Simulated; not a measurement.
**Habitual settings against a tight run: CoP (P1, 8 atoms in the cell)**

Self-consistent single point.

```xyz
8
Lattice="5.0258 0.0000 0.0000 0.0000 3.2487 0.0000 0.0000 0.0000 5.5026" Properties=species:S:1:pos:R:3 pbc="T T T"
Co     2.5684     0.7802     3.7529
Co     2.5603     2.4470     1.6244
Co    -0.0981     2.4389     1.0129
Co     5.1119     0.8074     4.4688
P      3.5155     0.8180     0.4684
P      1.5678     2.4834     5.0657
P      3.9508     2.4169     3.2555
P      0.9265     0.8031     2.3618
```

Level of theory: r2SCAN, PAW files made with PBE (plane waves).

Base settings: basis.ecutwfc = 500 eV; kpoints.mp_grid.grid = 4 6 4; hamiltonian.xc = r2scan; hamiltonian.pseudopotentials = {kind: paw} (the program's default PAW files); scf.occupations.method = cold; scf.occupations.width = 0.1 eV.

Tight run (finer mesh or higher cutoff; not a proven limit): basis.ecutwfc: 500 eV → 700 eV; kpoints.mp_grid.grid: 4 6 4 → 6 9 6; scf.convergence.dr2_threshold: default (1e-07 eV) → 1e-09 eV. It gave Fermi level (on the code's own zero) 16.78 eV; pressure 1.71 GPa; largest force (vector length) 2.338 eV/Å.

Quick runs, as changes from the base:
- A: the base itself
- B: basis.ecutwfc: 500 eV → 350 eV; kpoints.mp_grid.grid: 4 6 4 → 4 4 4; kpoints.mp_grid.shift: default → 0.5 0.5 0.5
- C: kpoints.mp_grid.grid: 4 6 4 → 4 4 4; scf.occupations.method: cold → gaussian; scf.occupations.width: 0.1 eV → 0.5 eV
- D: basis.ecutwfc: 500 eV → 300 eV; kpoints.mp_grid.grid: 4 6 4 → 3 3 3; scf.occupations.method: cold → methfessel_paxton; scf.occupations.width: 0.1 eV → 0.2 eV
- E: basis.ecutwfc: 500 eV → 250 eV; kpoints.mp_grid.grid: 4 6 4 → 1 1 1; hamiltonian.xc: r2scan → lda; kpoints.mp_grid.shift: default → 0.5 0.5 0.5 [LDA (PW92)]

Energies are extrapolated to zero smearing width, which holds to low order in the width alone.

Dashes: time of B, D, E, under 30 s; energy of E, another energy zero; count of E, another kind of functional, whose work the count does not hold.

† marks runs with another functional, U, potentials or spin treatment: their distance from the tight run is not a convergence error alone.

The count of work is k-points × plane waves × bands × iterations; it is no time. Core times come from one kind of shared machine and are given to one figure; runs under 30 s give none.

Pressures in the table are the program's without its Pulay estimate, at a fixed set of plane waves; the tight run's value above holds the estimate.

The starting cell comes from a database of computed structures (which also holds hypothetical and non-ambient phases and stackings), without a prior relaxation at this level. Its atoms were displaced at random from the sites of space group no. 62. Spin polarisation is off, so a magnetic state, if there is one, cannot be reached. In the base run, forces exceed 1 eV/Å.

```
run  energy less tight (meV/atom)  pressure less tight (GPa)  largest miss in a force vector (eV/Å)  count of work / tight  core time / tight (rough)
---  ----------------------------  -------------------------  -------------------------------------  ---------------------  -------------------------
A                            -1.2                      -0.11                                  0.026                   0.16                        0.2
B                             5.4                      -0.97                                  0.090                  0.058                          –
C                             5.7                       0.62                                  0.113                   0.11                        0.1
D                           101.6                     -14.42                                  0.090                  0.019                          –
E†                              –                    -102.93                                  1.424                      –                          –
```

Among the runs at the tight run's level, the energy misses run from 1.2 to 101.6 meV/atom.

Left out of this page: 1 run of the series outside the window shown, repeating another row's setting, or not comparable.

Keys are those of the program.
